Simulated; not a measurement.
Output of an unnamed-code run (abridged):

```
WARN basis.ecutwfc = 420 eV, the default
WARN dft: RAYON_NUM_THREADS=1 ignored (pool sized by the plan → 1); use --threads N
Pseudopotentials: kind: paw
Pseudopotential: Ga, paw, valence charge 13
Pseudopotential: Hg, paw, valence charge 20
Pseudopotential: Te, paw, valence charge 16
Crystal: 7 atoms, lattice volume = 229.300 Å³
Basis set: ecut = 420 eV, 4531 PW (Γ), exchange–correlation on 100×100×100 points (8 copies of the dense FFT grid, shifted against one another)
Bands: 66, of which v1, the nominal top of the filled ones, is band 55 counted from 1 (54 counted from 0)
Symmetry: 4 space group operations
Space group: I-4 (ITA 82), of the structure as read, at distance tolerance 6.1e-5 Å
k-points: 6 of 27 (time reversal used)
PAW frozen core: Ga, regenerated for the run's functional, and the local potential with it
PAW frozen core: Hg, regenerated for the run's functional, and the local potential with it
PAW frozen core: Te, regenerated for the run's functional, and the local potential with it
Initial density: superposition of atomic densities (neutral atoms: chi_scale 0, normalization atom), corrected by the library's trained network
Initial wavefunctions: pseudopotential atomic-orbital guess
Eigensolver: davidson
Functional: x = pbesol(κ = 0.804, μ = 0.12345679012345678), c = pbesol(β = 0.046)
SCF iter   1: F=—  HF=-48762.229368 eV  |F-HF|=—  |Δ(HF+E_count)|=         —  Δρ=2.36e-3  dr2=1.25e-2  ethr=1.77e-3  ⟨swp⟩=6.5  Hψ=1472  notcnv=0  defer=2
all-band conjugate gradients solve this SCF's bands
preconditioner: auto → Resta (q_TF=auto, 2.414 Å⁻¹)
SCF iter   2: F=—  HF=-48762.226176 eV  |F-HF|=—  |Δ(HF+E_count)|=   3.19e-3  Δρ=1.01e-3  dr2=2.67e-3  ethr=1.14e-5  ⟨swp⟩=4.0  Hψ=928  notcnv=0  defer=27
SCF iter   3: F=—  HF=-48762.226322 eV  |F-HF|=—  |Δ(HF+E_count)|=   1.46e-4  Δρ=4.08e-4  dr2=4.55e-4  ethr=2.43e-6  ⟨swp⟩=2.0  Hψ=594  notcnv=0  defer=27
SCF iter   4: F=—  HF=-48762.226392 eV  |F-HF|=—  |Δ(HF+E_count)|=   7.07e-5  Δρ=1.65e-4  dr2=8.92e-5  ethr=4.14e-7  ⟨swp⟩=2.0  Hψ=551  notcnv=0  defer=27
SCF iter   5: F=—  HF=-48762.226440 eV  |F-HF|=—  |Δ(HF+E_count)|=   4.74e-5  Δρ=4.73e-5  dr2=7.28e-6  ethr=8.11e-8  ⟨swp⟩=2.0  Hψ=555  notcnv=0  defer=27
SCF iter   6: F=—  HF=-48762.226449 eV  |F-HF|=—  |Δ(HF+E_count)|=   9.10e-6  Δρ=2.04e-5  dr2=9.00e-7  ethr=6.62e-9  ⟨swp⟩=2.0  Hψ=555  notcnv=0  defer=27
SCF iter   7: F=-48762.226450 eV  HF=-48762.226450 eV  |F-HF|=7.69e-8  |Δ(HF+E_count)|=   1.45e-6  Δρ=4.26e-6  dr2=4.65e-8  ethr=9.09e-11  ⟨swp⟩=9.2  Hψ=1848  notcnv=0
SCF 1 converged in 7 iterations: F = -48762.226450 eV  dr2 = 4.65e-8
SCF converged after 7 iterations
Free energy (F): -48762.226450 eV
Harris-Foulkes:  -48762.226450 eV  (|F-HF|=7.69e-8)
Internal energy: -48762.226450 eV  (E = F + TS)
E sigma→0 (E₀):  -48762.226450 eV
Fermi energy:    7.322344 eV
--- Per-component energies (eV) ---
  E_band       = -1800.522521
  E_kinetic    = 1555.589984
  E_local      = -13593.227852  (includes V_loc(G=0)·N_el)
  E_nonlocal   = -302.521353
  E_hartree    = 7059.817578
  E_xc         = -846.937008
  E_vxc        = -791.237601  (∫ρ·V_xc dr)
  E_paw        = -32039.517151  (= ΣΔE_a)
  E_vpaw       = -2788.756793  (= ΣTr[D̂ρ^β])
  E_aug_tail   = -0.000089  (compensation charges beyond the density's cutoff)
  E_ewald      = -10598.984427
  E_core_change = 3.553868  (= ΣΔE_core)
  E_smearing   = -0.000000  (= −TS)
  E_closure    = -0.000000  (closes the sum)
  Σ components = -48762.226450   (vs F -48762.226450, Δ=0.00e0)
--- Forces (eV/Å), atoms counted from 1 ---
  atom   1  Ga     0.00000000     0.00000000     0.00000000
  atom   2  Ga     0.00000000    -0.00000000     0.00000000
  atom   3  Hg    -0.00000000    -0.00000000     0.00000000
  atom   4  Te    -0.00372067     0.07652959    -0.02748709
  atom   5  Te     0.07652959     0.00372067     0.02748709
  atom   6  Te     0.00372067    -0.07652959    -0.02748709
  atom   7  Te    -0.07652959    -0.00372067     0.02748709
  max |Σ_I F_I| component: 3.30e-17 eV/Å
--- Stress (GPa, compression-positive) ---
       -0.931652       0.000000      -0.000000
       -0.000000      -0.931652       0.000000
       -0.000000       0.000000      -1.036234
  P = ⅓ Tr σ = -0.9665 GPa (-9.665 kbar)
  The stress holds the Pulay correction. Without it, at fixed plane waves, as pw.x and ABINIT print it: P = -0.9952 GPa
--- Band table (eV; the first three rows and the last of 6) ---
  k-point 0: bands = ["-107.5934", "-55.9981", "-55.9873", "-55.9873", "-29.3170", "-29.3165", "-29.3160", "-29.3160", "-29.3159", "-29.3153", "-29.3147", "-29.3147", "-29.2463", "-29.2456", "-29.2455", "-29.2455", "-29.2235", "-29.2225", [...]
  k-point 1: bands = ["-107.5934", "-55.9981", "-55.9873", "-55.9873", "-29.3165", "-29.3163", "-29.3162", "-29.3159", "-29.3157", "-29.3153", "-29.3151", "-29.3149", "-29.2461", "-29.2457", "-29.2456", "-29.2455", "-29.2235", "-29.2228", [...]
  k-point 2: bands = ["-107.5934", "-55.9981", "-55.9873", "-55.9873", "-29.3167", "-29.3165", "-29.3163", "-29.3159", "-29.3156", "-29.3152", "-29.3150", "-29.3148", "-29.2461", "-29.2457", "-29.2456", "-29.2455", "-29.2235", "-29.2227", [...]
  k-point 5: bands = ["-107.5934", "-55.9981", "-55.9873", "-55.9873", "-29.3168", "-29.3166", "-29.3162", "-29.3158", "-29.3156", "-29.3152", "-29.3150", "-29.3148", "-29.2461", "-29.2457", "-29.2456", "-29.2455", "-29.2236", "-29.2227", [...]
```

The structure:

```
CELL_PARAMETERS angstrom
     -3.10161     3.10161     5.95895
      3.10161    -3.10161     5.95895
      3.10161     3.10161    -5.95895
ATOMIC_POSITIONS crystal
  Ga 0.50000 0.50000 0.00000
  Ga 0.25000 0.75000 0.50000
  Hg 0.00000 0.00000 0.00000
  Te 0.60794 0.13692 0.02048
  Te 0.86308 0.88356 0.47102
  Te 0.11644 0.58746 0.97952
  Te 0.41254 0.39206 0.52898
```

Problem. Write an input that gives this output.

Solution. Other spellings and defaults could give the same log, and not every line can be read from it. The input that was run (DFT, PBEsol, plane waves, default PAW files made with PBE):

Unnamed-code input:
```yaml
crystal:
  lattice:
    - [-3.10161000, 3.10161000, 5.95895500]
    - [3.10161000, -3.10161000, 5.95895500]
    - [3.10161000, 3.10161000, -5.95895500]
  atoms:
    - { symbol: Ga, position: [0.50000000, 0.50000000, 0.00000000] }
    - { symbol: Ga, position: [0.25000000, 0.75000000, 0.50000000] }
    - { symbol: Hg, position: [0.00000000, 0.00000000, 0.00000000] }
    - { symbol: Te, position: [0.60794000, 0.13692000, 0.02048000] }
    - { symbol: Te, position: [0.86308000, 0.88356000, 0.47102000] }
    - { symbol: Te, position: [0.11644000, 0.58746000, 0.97952000] }
    - { symbol: Te, position: [0.41254000, 0.39206000, 0.52898000] }
kpoints:
  mp_grid:
    grid: [3, 3, 3]
hamiltonian:
  xc: pbesol
  pseudopotentials:
    kind: paw
scf:
  occupations:
    method: fermi_dirac
    width: 0.01
output:
  forces: true
  eigenvalues: true
  stress: true
```

The starting cell comes from a database of computed structures (which also holds hypothetical and non-ambient phases and stackings), without a prior relaxation at this level. Spin-orbit coupling is off. The unnamed code's pressure includes its estimate of the finite-basis (Pulay) stress.

The unnamed code is a quantum-chemistry and plane-wave program.
